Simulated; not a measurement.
The reference is Nb in the bcc (W type) structure (space group Im-3m, No. 229; a = 3.310 Å). Axes: x, y, z lie along the cube axes.

Level of theory: PBE (plane waves to 420 eV, PAW, no spin-orbit coupling).

Base values:

The pressure comes out as 0.0 GPa. The shortest interatomic distance comes out as 2.866 Å.

Perturbation: the cell is compressed by 0.28 % along x with no lateral relaxation, atoms relaxed at fixed cell.

Question: What happens to the pressure, shortest interatomic distance and energy relative to the base?

Answer: The pressure (mean of the normal stresses, compression positive) goes from zero to 0.5 GPa; the shortest interatomic distance drops by 0.0027 Å to 2.864 Å; the energy stays essentially unchanged.

Without a gap, meshes like the base's 20×20×20 leave anisotropic stresses uncertain by several tenths of a GPa, and small strain energies with them. The cells carry an imposed strain or load. Whether these cells are dynamically stable was not tested. All final runs are without spin polarisation.

The program is a first-principles code.
